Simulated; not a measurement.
Start of a relaxation of 3C silicon carbide (0 0 1) on zinc-blende GaSb (0 0 1) (film strained to the substrate, started from cuts of the bulks and a machine-learned relaxation; slabs Ga5Sb6 and C10Si12, which can lie off the formulas), prepared with a machine-learned potential:

```
CELL_PARAMETERS angstrom
      4.39298     0.00000    -0.03752
      0.00000     4.39298    -0.00176
     -0.99908    -1.47603    30.66867
ATOMIC_POSITIONS crystal
  Ga 0.02111 0.06621 0.18443
  Ga 0.48160 0.53180 0.08145
  Ga 0.07517 0.12900 0.38847
  Ga 0.54424 0.59554 0.28669
  Ga 0.66563 0.64448 0.49051
  Sb 0.99756 0.54951 0.13353
  Sb 0.34373 0.02721 0.03135
  Sb 0.05922 0.61173 0.33777
  Sb 0.53467 0.07905 0.23561
  Sb 0.15999 0.78151 0.54945
  Sb 0.59352 0.13378 0.43997
  C  0.67703 0.79347 0.64409
  C  0.17716 0.29475 0.64428
  C  0.71629 0.83997 0.78666
  C  0.21599 0.34032 0.78667
  C  0.19675 0.81715 0.71552
  C  0.69641 0.31675 0.71542
  C  0.75795 0.88710 0.92901
  C  0.25591 0.38990 0.92878
  C  0.23711 0.86476 0.85765
  C  0.73660 0.36400 0.85784
  Si 0.93863 0.55833 0.68079
  Si 0.43437 0.05287 0.68070
  Si 0.46106 0.48944 0.60976
  Si 0.87220 0.08046 0.60998
  Si 0.97571 0.60158 0.82214
  Si 0.47738 0.10320 0.82206
  Si 0.45665 0.57748 0.75122
  Si 0.95538 0.07887 0.75123
  Si 0.96467 0.59757 0.96319
  Si 0.57025 0.20403 0.96255
  Si 0.49406 0.62967 0.89251
  Si 0.99997 0.12312 0.89253
```

Calculation: PBE (plane waves to 420 eV, PAW). No spin–orbit coupling; the runs are not spin-polarised. Its k-point mesh 5×5×1, Fermi–Dirac width 0.05 eV.

Held fixed: cell quantities a, b, gamma; free forces relaxed under 0.04 eV/Å.

**Question.** What does it relax into, and how much energy is released?

**Answer.** The energy falls by 0.472 eV, and the end has space group P1.

```
CELL_PARAMETERS angstrom
      4.39207    -0.00014    -0.09709
     -0.00026     4.39294    -0.01868
     -1.41647    -1.59417    30.46183
ATOMIC_POSITIONS crystal
  Ga 0.97527 0.05149 0.18464
  Ga 0.42937 0.49945 0.08189
  Ga 0.07858 0.14161 0.38889
  Ga 0.52850 0.59489 0.28676
  Ga 0.62203 0.68061 0.49164
  Sb 0.95300 0.53060 0.13317
  Sb 0.33123 0.96713 0.02862
  Sb 0.05280 0.62101 0.33792
  Sb 0.50006 0.07445 0.23563
  Sb 0.13797 0.76065 0.54503
  Sb 0.60277 0.16144 0.44043
  C  0.66064 0.78759 0.64274
  C  0.16006 0.28769 0.64360
  C  0.72882 0.84418 0.78673
  C  0.22878 0.34427 0.78681
  C  0.19503 0.81624 0.71546
  C  0.69436 0.31591 0.71443
  C  0.79751 0.89973 0.92998
  C  0.29755 0.40105 0.93077
  C  0.26284 0.87236 0.85808
  C  0.76316 0.37257 0.85911
  Si 0.93150 0.55682 0.67913
  Si 0.42377 0.04725 0.67911
  Si 0.43922 0.47278 0.60831
  Si 0.84667 0.07636 0.60812
  Si 0.99492 0.60767 0.82268
  Si 0.49685 0.10900 0.82267
  Si 0.46243 0.57919 0.75091
  Si 0.96109 0.08115 0.75089
  Si 0.01199 0.61689 0.96549
  Si 0.61507 0.20957 0.96526
  Si 0.52533 0.64042 0.89446
  Si 0.03482 0.13261 0.89446
```
